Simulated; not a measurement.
**Response to strain in Sr3BiN**

Consider Sr3BiN in the anti-perovskite structure (space group Pm-3m, No. 221; a = 5.171 Å; a cell from a computed database, its experimental status unchecked). Axes: x, y, z lie along the cube axes.

Strains are applied to the cell and any free atomic positions relax.

Levels (PAW): PBEsol (420 eV, spin-orbit coupling left out); r2SCAN (500 eV, no spin-orbit coupling); HSE06 (420 eV, spin-orbit coupling left out).

Band gaps by level, all at the geometries relaxed with PBEsol:

| case | PBEsol | r2SCAN | HSE06 |
|---|---|---|---|
| base | 0.20 eV | 0.54 eV | 0.90 eV |
| uniaxial strain ε_yy = −2.27 % | zero | 0.37 eV | 0.76 eV |
| uniaxial strain ε_yy = +0.69 % | 0.19 eV | 0.53 eV | (withheld) |
| uniaxial strain ε_yy = +1.09 % | 0.17 eV | (withheld) | 0.88 eV |
| uniaxial strain ε_zz = +0.28 % | 0.19 eV | 0.54 eV | 0.90 eV |

### Question
Some entries are withheld; estimate them.

### Answer

- uniaxial strain ε_yy = +0.69 %, HSE06: 0.89 eV
- uniaxial strain ε_yy = +1.09 %, r2SCAN: 0.52 eV

Single points use the geometry relaxed with PBEsol. HSE06 gaps are upper bounds (no full band path). Spin-orbit coupling, missing from the scalar runs, can matter with Bi. Whether these cells are dynamically stable was not tested. The final runs are not spin-polarised. Gaps under 0.05 eV, about the width of the smearing, are given as zero. The zero or small gap of Sr3BiN can change with the level of theory.
